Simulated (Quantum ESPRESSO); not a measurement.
## Refining one setting for Ba₂Ge (Pnma, 12 atoms in the cell)

```xyz
12
Lattice="8.3888 0.0000 0.0000 0.0000 5.3504 0.0000 0.0000 0.0000 9.9865" Properties=species:S:1:pos:R:3 pbc="T T T"
Ba     7.1632     4.0128     4.1598
Ba     1.2256     1.3376     5.8267
Ba     5.4200     1.3376     9.1530
Ba     2.9688     4.0128     0.8335
Ba     4.3621     1.3376     3.2841
Ba     4.0267     4.0128     6.7024
Ba     8.2211     4.0128     8.2773
Ba     0.1677     1.3376     1.7092
Ge     2.0909     1.3376     8.9897
Ge     6.2979     4.0128     0.9968
Ge     2.1035     4.0128     3.9965
Ge     6.2853     1.3376     5.9900
```

Method of the run: PBEsol, PSlibrary PAW (PBE) pseudopotentials (plane waves; Quantum ESPRESSO).

The starting cell comes from a database of computed structures (which also holds hypothetical and non-ambient phases and stackings), without a prior relaxation at this level. Its lattice was rescaled by a random factor within 2.5 % of one.

Held fixed: ecutwfc = 45 Ry; ecutrho = 270 Ry; occupations = smearing; smearing = marzari-vanderbilt; degauss = 0.0036749 Ry; input_dft = pbesol; potentials = {Ba: Ba.pbe-spn-kjpaw_psl.1.0.0.UPF, Ge: Ge.pbe-n-kjpaw_psl.1.0.0.UPF}; conv_thr = 1e-09 Ry; mixing_beta = 0.5.

One setting was refined from run 1 to run 8; energies are per atom, relative to the last run.

| run | ΔF (meV/atom) | pressure (GPa) | largest force (eV/Å) | k-points | iterations | ending |
|---|---|---|---|---|---|---|
| 1 | 0.54 | -2.34 | 0.566 | 1 | 32 | converged |
| 2 | 135.1 | 0.47 | 0.533 | 2 | 26 | converged |
| 3 | 36.2 | 0.14 | 0.253 | 4 | 22 | converged |
| 4 | 1.48 | -0.03 | 0.069 | 8 | 34 | converged |
| 5 | – | – | – | 12 | 100 | not converged |
| 6 | -0.81 | -0.03 | 0.065 | 12 | 30 | converged |
| 7 | 0.60 | -0.01 | 0.062 | 12 | 29 | converged |
| 8 | 0.00 | 0.00 | 0.064 | 12 | 32 | converged |

The refined setting is K_POINTS, in the order of the runs: automatic 1 1 1 0 0 0, automatic 1 2 1 0 0 0, automatic 2 2 1 0 0 0, automatic 2 3 2 0 0 0, automatic 3 4 2 0 0 0, automatic 3 5 2 0 0 0, automatic 3 4 3 0 0 0, automatic 3 5 3 0 0 0.
